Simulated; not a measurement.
```
CELL_PARAMETERS angstrom
     -5.92681     5.93185     5.86970
      5.93185    -5.92681     5.86970
      5.83298     5.83298    -5.86569
ATOMIC_POSITIONS crystal
  Sn 0.97424 0.22456 0.75138
  Si 0.99199 0.52486 0.49921
  Si 0.00551 0.75135 0.25082
  Si 0.25180 0.99630 0.75092
  Si 0.99750 0.96925 0.97459
  Sn 0.24673 0.22296 0.49508
  Sn 0.22765 0.50089 0.25343
  Sn 0.47848 0.75440 0.74812
  Si 0.24145 0.77599 0.00187
  Si 0.49384 0.01940 0.50090
  Si 0.52438 0.24932 0.25075
  Si 0.77717 0.50298 0.74853
  Sn 0.52084 0.49474 0.02498
  Si 0.77362 0.74305 0.50501
  Sn 0.72766 0.97912 0.24825
  Si 0.74437 0.26804 0.99827
  Sn 0.24911 0.52235 0.99657
  Si 0.22514 0.75801 0.75079
  Si 0.24702 0.97283 0.50147
  Si 0.50068 0.22562 0.99925
  Sn 0.25526 0.22916 0.22502
  Sn 0.52704 0.50328 0.75492
  Sn 0.52544 0.77576 0.49862
  Sn 0.77088 0.02234 0.00175
  Si 0.48196 0.00563 0.25173
  Si 0.73060 0.25616 0.74911
  Si 0.75370 0.49820 0.49908
  Si 0.99865 0.74449 0.99918
  Si 0.78075 0.75250 0.27541
  Si 0.00695 0.97638 0.74499
  Sn 0.99560 0.27152 0.50188
  Si 0.97401 0.50855 0.24813
```

The mixing enthalpy is taken against the end members in the diamond type, relaxed in the same cell and mesh.

Calculation: PBE (plane waves to 420 eV, PAW). Scalar-relativistic, without spin–orbit coupling. Its k-point mesh 3×3×3, Fermi–Dirac width 0.01 eV.

Q: Give the composition and order of this alloy cell, and its volume, bond lengths, mixing enthalpy and gap.

A: A 32-atom cell of (Si,Sn) started in the diamond structure, site fractions Si 0.625, Sn 0.375, short-range order +0.40 among the nearest mixed sites (0 is random, a negative value favours unlike neighbours), space group C2 at the end.
```
Quantity                                                                                           Value
----------------------------------------------------------  --------------------------------------------
volume per atom                                                                                 25.39 Å³
Si–Si bonds                                                 2.415 Å on average, from 2.359 to 2.501 (31)
Si–Sn bonds                                                 2.616 Å on average, from 2.583 to 2.657 (18)
Sn–Sn bonds                                                 2.791 Å on average, from 2.754 to 2.821 (15)
mixing enthalpy per site of the mixed sublattice                                                 132 meV
departure of the mean lattice parameter from Vegard's line                                        -0.6 %
PBE gap over the mesh and listed points off it                                       closed or nearly so
```
